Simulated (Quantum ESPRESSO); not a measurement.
# Short convergence ladders for C (R-3m, 2 atoms in the cell)

```
CELL_PARAMETERS angstrom
      1.26743    -0.73175     2.06971
      0.00000     1.46350     2.06971
     -1.26743    -0.73175     2.06971
ATOMIC_POSITIONS crystal
  C  0.00805 0.00805 0.00805
  C  0.25000 0.25000 0.25000
```

Base method: PBE, PSlibrary PAW (PBE) pseudopotentials (plane waves; Quantum ESPRESSO).

Base settings: ecutwfc = 45 Ry; ecutrho = 360 Ry; occupations = smearing; smearing = fermi-dirac; degauss = 0.000734986 Ry; potentials = {C: C.pbe-n-kjpaw_psl.1.0.0.UPF}; K_POINTS = automatic 10 10 10 0 0 0; conv_thr = 1e-08 Ry; mixing_beta = 0.3.

The count of work is k-points × plane waves × bands × iterations; it is no time. 

**The wavefunction cutoff**

The potential file is the base's, which is also the one that SSSP 1.1.2 efficiency (PBE) takes for carbon.

Moved along: ecutrho.

The second cell is the first with its lattice scaled by 0.98.

The mesh stays at the base's, so the ladder's end is converged at best in this setting alone.

Only quantities that move along the ladder and can be compared are tabulated.

```tsv
ecutwfc	free energy less the last step's (meV/atom)	energy of the compressed cell less the first (meV/atom)	pressure (GPa)	largest difference of a force vector from the last step's (eV/Å)	count of work / last
20 Ry	832.99	44.88	-57.42	0.414	0.080
31 Ry	96.89	25.27	-15.56	0.050	0.17
38 Ry	15.74	22.28	-5.36	0.002	0.21
68 Ry	1.44	21.75	-3.58	0.000	0.60
90 Ry	0.00	21.71	-3.36	0.000	1.0
```

Coarsest ecutwfc that holds the free energy within 5 meV/atom of the last step, with all finer ones: 68 Ry; the step before is off by 16 meV/atom.

Coarsest ecutwfc that holds the pressure within 0.5 GPa of the last step, with all finer ones: 68 Ry; the step before is off by 2.0 GPa.

Coarsest ecutwfc that holds the forces within 0.005 eV/Å of the last step, with all finer ones: 38 Ry, at 0.21 of the last step's count of work; the step before is off by 0.050 eV/Å.

At the lowest cutoff the pressure lies 54.1 GPa under the last step's, the usual sign of Pulay stress in an incomplete plane-wave basis.

**The density cutoff**

The second cell is the first with its lattice scaled by 0.98.

The mesh stays at the base's, so the ladder's end is converged at best in this setting alone.

Only quantities that move along the ladder and can be compared are tabulated.

```tsv
ecutrho	free energy less the last step's (meV/atom)	energy of the compressed cell less the first (meV/atom)	pressure (GPa)	largest difference of a force vector from the last step's (eV/Å)
90 Ry	-241.72	31.85	25.34	0.003
135 Ry	-7.33	16.25	-1.51	0.025
180 Ry	-1.36	21.75	-3.62	0.000
225 Ry	-1.19	21.91	-3.35	0.001
270 Ry	-0.05	21.65	-3.53	0.001
360 Ry	-0.16	21.65	-3.55	0.000
450 Ry	0.03	21.65	-3.56	0.000
540 Ry	-0.01	21.64	-3.56	0.000
720 Ry	0.00	21.64	-3.57	0.000
```

Coarsest ecutrho that holds the free energy within 5 meV/atom of the last step, with all finer ones: 180 Ry; the step before is off by 7.3 meV/atom.

Coarsest ecutrho that holds the pressure within 0.5 GPa of the last step, with all finer ones: 180 Ry; the step before is off by 2.1 GPa.

Coarsest ecutrho that holds the forces within 0.005 eV/Å of the last step, with all finer ones: 180 Ry; the step before is off by 0.025 eV/Å.

The energy difference between the two cells stays within 1 meV/atom of the last step's from 180 Ry on, the total only from 270 Ry on: much of the error is common to both cells and cancels.

On the base run: the starting cell has typed, rounded lattice constants, without a prior relaxation at this level. Its lattice was rescaled by up to half a per cent. One atom was moved a little off its site on purpose. In the base run, with a pressure of about -4 GPa the cell is away from its equilibrium volume at this level. In the base run, forces exceed 1 eV/Å.
